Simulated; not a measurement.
Consider this model of amorphous Al40O64H2 on wurtzite ZnO (1-100). Atoms 1 to 96 are the crystal's; the lateral cell is the crystal's, and c was relaxed.

```
CELL_PARAMETERS angstrom
      9.83847     0.00000     0.00000
      0.00000    10.58758     0.00000
      0.00000     0.00000    22.79405
ATOMIC_POSITIONS crystal
  O  0.01254 0.06743 0.01946
  O  0.02091 0.56680 0.01423
  O  0.34471 0.06367 0.02370
  O  0.35503 0.57244 0.01806
  O  0.67701 0.06206 0.01988
  O  0.68527 0.55886 0.00001
  O  0.18139 0.31515 0.05276
  O  0.17209 0.82222 0.06069
  O  0.51252 0.31404 0.05317
  O  0.52235 0.81691 0.05742
  O  0.85135 0.31334 0.04876
  O  0.84301 0.81456 0.05265
  O  0.16560 0.06581 0.14183
  O  0.16960 0.56275 0.13832
  O  0.50016 0.06439 0.14041
  O  0.50570 0.56166 0.13548
  O  0.83337 0.06307 0.13714
  O  0.83387 0.56151 0.13175
  O  0.00061 0.31285 0.17816
  O  0.99746 0.81211 0.17950
  O  0.33550 0.31315 0.17912
  O  0.33739 0.81244 0.17914
  O  0.67268 0.31094 0.17726
  O  0.67168 0.81337 0.17870
  O  0.98774 0.06191 0.26159
  O  0.98510 0.56083 0.25984
  O  0.32560 0.06322 0.26262
  O  0.32379 0.56051 0.26181
  O  0.65680 0.06296 0.26132
  O  0.65632 0.56092 0.25949
  O  0.15483 0.30934 0.30505
  O  0.15748 0.81260 0.30143
  O  0.49410 0.31161 0.30217
  O  0.49246 0.81160 0.30257
  O  0.82561 0.30906 0.30679
  O  0.82148 0.81202 0.30340
  O  0.14750 0.06381 0.38363
  O  0.13644 0.55920 0.38272
  O  0.48323 0.05863 0.38657
  O  0.47765 0.56538 0.38568
  O  0.81582 0.06605 0.38501
  O  0.79714 0.55442 0.38522
  O  0.98128 0.32021 0.43829
  O  0.97473 0.79890 0.41994
  O  0.31945 0.31072 0.42209
  O  0.31522 0.80939 0.42455
  O  0.64227 0.30705 0.43213
  O  0.64826 0.81575 0.42978
  Zn 0.01992 0.25026 0.00575
  Zn 0.01231 0.77028 0.01407
  Zn 0.34548 0.24495 0.00985
  Zn 0.34511 0.77689 0.02603
  Zn 0.68489 0.24096 0.01209
  Zn 0.67696 0.76178 0.00987
  Zn 0.17599 0.01357 0.05693
  Zn 0.18595 0.50160 0.05546
  Zn 0.51376 0.00947 0.05605
  Zn 0.52326 0.50093 0.05214
  Zn 0.84666 0.00674 0.05142
  Zn 0.84699 0.50130 0.04748
  Zn 0.16929 0.25470 0.13584
  Zn 0.16625 0.75140 0.14094
  Zn 0.50228 0.25407 0.13589
  Zn 0.50561 0.75030 0.13908
  Zn 0.83893 0.25218 0.13269
  Zn 0.83481 0.75131 0.13513
  Zn 0.99745 0.00206 0.17857
  Zn 0.99798 0.50181 0.17624
  Zn 0.33414 0.00307 0.17948
  Zn 0.33839 0.50179 0.17814
  Zn 0.66911 0.00337 0.17835
  Zn 0.67177 0.49963 0.17681
  Zn 0.98936 0.25165 0.26150
  Zn 0.98717 0.75031 0.26191
  Zn 0.32393 0.25329 0.26240
  Zn 0.32582 0.74975 0.26157
  Zn 0.66211 0.25244 0.26086
  Zn 0.65858 0.75004 0.26036
  Zn 0.15659 0.00261 0.29973
  Zn 0.15258 0.49756 0.29933
  Zn 0.49274 0.00098 0.30271
  Zn 0.49280 0.50060 0.30324
  Zn 0.82101 0.00188 0.30289
  Zn 0.81933 0.49777 0.30298
  Zn 0.14236 0.25470 0.39103
  Zn 0.14887 0.74570 0.38257
  Zn 0.48731 0.24932 0.38497
  Zn 0.48877 0.75369 0.38543
  Zn 0.81232 0.25715 0.39292
  Zn 0.79914 0.74111 0.38425
  Zn 0.98059 0.99130 0.41542
  Zn 0.96555 0.50766 0.42319
  Zn 0.31246 0.00263 0.42083
  Zn 0.30893 0.50205 0.41879
  Zn 0.64884 0.00893 0.43210
  Zn 0.62154 0.49833 0.44064
  Al 0.04422 0.57742 0.93564
  Al 0.70966 0.57082 0.91765
  Al 0.24977 0.22124 0.74312
  Al 0.79711 0.52415 0.54525
  Al 0.90348 0.22274 0.75266
  Al 0.07094 0.01785 0.76567
  Al 0.20813 0.34234 0.88663
  Al 0.19930 0.83762 0.90277
  Al 0.98138 0.30063 0.52214
  Al 0.32240 0.30876 0.50438
  Al 0.08125 0.70855 0.79441
  Al 0.16288 0.40911 0.63973
  Al 0.10753 0.43042 0.75730
  Al 0.50762 0.24508 0.88940
  Al 0.76108 0.84418 0.63905
  Al 0.97447 0.78624 0.49963
  Al 0.63780 0.77703 0.51345
  Al 0.83388 0.01600 0.53973
  Al 0.45432 0.73262 0.61432
  Al 0.26691 0.98261 0.65764
  Al 0.83843 0.82717 0.77751
  Al 0.43177 0.03236 0.54248
  Al 0.57879 0.25197 0.75696
  Al 0.53502 0.49902 0.82966
  Al 0.72415 0.36762 0.64955
  Al 0.11617 0.56396 0.53873
  Al 0.60143 0.93379 0.75639
  Al 0.11773 0.06984 0.54324
  Al 0.45667 0.49488 0.70658
  Al 0.16780 0.67887 0.65998
  Al 0.72655 0.07356 0.85459
  Al 0.93422 0.11550 0.64315
  Al 0.39073 0.51259 0.56426
  Al 0.62590 0.27170 0.51703
  Al 0.31355 0.80494 0.50459
  Al 0.35022 0.73559 0.77675
  Al 0.44259 0.23352 0.63016
  Al 0.02903 0.11017 0.88928
  Al 0.35165 0.59610 0.93992
  Al 0.88795 0.51761 0.82276
  O  0.61571 0.79331 0.60325
  O  0.45098 0.18349 0.51488
  O  0.71875 0.91919 0.81897
  O  0.58912 0.09168 0.73419
  O  0.47003 0.57340 0.63870
  O  0.92878 0.38346 0.77678
  O  0.02871 0.14579 0.81067
  O  0.04752 0.41487 0.57402
  O  0.94403 0.06581 0.71698
  O  0.72947 0.84782 0.71531
  O  0.08539 0.54530 0.81534
  O  0.55926 0.09573 0.87469
  O  0.26641 0.97810 0.51662
  O  0.94658 0.59999 0.50908
  O  0.20016 0.72134 0.73229
  O  0.70719 0.74125 0.92534
  O  0.89097 0.67429 0.79109
  O  0.49366 0.41288 0.51622
  O  0.49997 0.54699 0.90301
  O  0.07275 0.26100 0.92116
  O  0.02097 0.76113 0.62236
  O  0.60728 0.27383 0.60465
  O  0.35411 0.28262 0.92358
  O  0.45312 0.85365 0.75319
  O  0.69989 0.09981 0.50574
  O  0.22233 0.57321 0.60405
  O  0.84397 0.25535 0.67470
  O  0.77296 0.51263 0.62023
  O  0.41136 0.24865 0.70932
  O  0.05930 0.74450 0.93045
  O  0.49662 0.89280 0.51359
  O  0.67475 0.61267 0.50584
  O  0.11634 0.28617 0.69857
  O  0.80796 0.83815 0.52814
  O  0.50900 0.33271 0.82078
  O  0.23320 0.04795 0.73162
  O  0.99870 0.97021 0.50344
  O  0.20505 0.50277 0.91852
  O  0.85786 0.08286 0.90343
  O  0.90560 0.73178 0.65249
  O  0.40284 0.06666 0.61957
  O  0.16148 0.21993 0.51297
  O  0.23656 0.75738 0.83606
  O  0.01270 0.87040 0.78605
  O  0.41274 0.68111 0.54052
  O  0.81801 0.99291 0.61737
  O  0.94269 0.15883 0.56340
  O  0.45233 0.58916 0.77395
  O  0.15331 0.99300 0.89511
  O  0.30356 0.81777 0.63795
  O  0.32195 0.34536 0.59950
  O  0.70586 0.52615 0.83866
  O  0.61065 0.39723 0.71339
  O  0.11778 0.03903 0.62121
  O  0.25192 0.48099 0.50205
  O  0.89196 0.52458 0.90508
  O  0.79756 0.36115 0.52324
  O  0.07162 0.53068 0.68864
  O  0.74318 0.19289 0.79292
  O  0.27707 0.45798 0.70865
  O  0.63186 0.32488 0.93657
  O  0.22072 0.32143 0.80704
  O  0.14695 0.73530 0.51694
  O  0.33721 0.76466 0.94138
  H  0.57824 0.39465 0.95253
  H  0.69796 0.80529 0.89493
```

Level of theory: PBE, scalar-relativistic without spin-orbit coupling (plane waves to 420 eV, PAW).

The film was packed at random, melted and quenched on the CHGNet potential while the crystal's atoms were held, annealed with the faces free, and all was then relaxed with DFT. O atoms were pushed apart under 1.9 Å during the dynamics, to hinder bonds among them. The hot cell started wider than the set density and was brought back towards it in steps. It is the lowest in DFT energy of 8 quenches. It is a model cell: composition and starting density were chosen by hand. No dispersion term was used.

Cut-offs for bonds: O-O 1.58 Å, O-Zn 2.40 Å, O-Al 2.28 Å, O-H 1.16 Å, Zn-Zn 2.68 Å, Zn-Al 2.67 Å, Zn-H 1.84 Å, Al-Al 2.66 Å, Al-H 1.82 Å, H-H 0.90 Å. Two cations that share two anions don't count as bonded, nor two that share one unless they lie closer than Zn-Zn 2.61 Å, Zn-Al 2.60 Å, Al-Al 2.59 Å.

**Question.** Which bonds join crystal and film, and how many per nm² of interface (two interfaces a cell)?

**Answer.** Zn-O: 13 (6.2 per nm²), O-Al: 9 (4.3 per nm²).

**Question.** Give the coordination and bond lengths of the film's atoms.

**Answer.** 
```yaml
Mean coordination of O: 3.00 (8 with 2, 48 with 3, 8 with 4)
Mean coordination of Al by anions: 4.60 (21 with 4, 14 with 5, 5 with 6)
Mean coordination of H: 1.00 (2 with 1)
Mean O-Al bond: 1.848 Å (spread 0.091 Å)
Mean O-Zn bond: 2.050 Å (spread 0.115 Å)
Mean O-O bond: 1.363 Å (spread 0.000 Å)
Mean O-H bond: 0.976 Å (spread 0.002 Å)
Bond angle at O: mean 115.0°, spread 17.0°
Bond angle at Al: mean 107.0°, spread 23.1°
```
